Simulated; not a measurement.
We consider zinc-blende ZnO (metastable phase), described by rVV10 (PAW).

Settings: plane-wave cutoff 520 eV, 12×12×12 k mesh, Fermi–Dirac smearing 0.01 eV, scalar-relativistic PAW data made under PBE.

Results at a series of volumes:

```json
[
 {"V (Å³/atom)": "11.645", "E − E_lowest (meV/atom)": "20.55", "P (GPa)": "9.37"},
 {"V (Å³/atom)": "11.893", "E − E_lowest (meV/atom)": "8.79", "P (GPa)": "5.90"},
 {"V (Å³/atom)": "12.141", "E − E_lowest (meV/atom)": "2.12", "P (GPa)": "2.79"},
 {"V (Å³/atom)": "12.389", "E − E_lowest (meV/atom)": "0.00", "P (GPa)": "0.00"},
 {"V (Å³/atom)": "12.636", "E − E_lowest (meV/atom)": "1.97", "P (GPa)": "-2.50"},
 {"V (Å³/atom)": "12.884", "E − E_lowest (meV/atom)": "7.60", "P (GPa)": "-4.74"},
 {"V (Å³/atom)": "13.132", "E − E_lowest (meV/atom)": "16.52", "P (GPa)": "-6.75"}
]
```

Question: Estimate the bulk modulus from the pressures at 12.141 and 12.636 Å³/atom, and compare it with a fit to all energies.

Answer: B = −V dP/dV. Between V = 12.141 and 12.636 Å³/atom, dP/dV = (-2.50 − (2.79))/(12.636 − 12.141) = -10.7 GPa per Å³/atom; at the midpoint 12.389 Å³/atom this gives B ≈ 132 GPa. The third-order Birch–Murnaghan fit gives V0 = 12.389 Å³/atom, B0 = 132 GPa, B′ = 4.5, which lies within 1 % of that estimate.

Note: the relaxation could not lower the start's symmetry, so the cell can be a saddle point above a distorted one.

Static lattice: no zero-point or thermal effects.
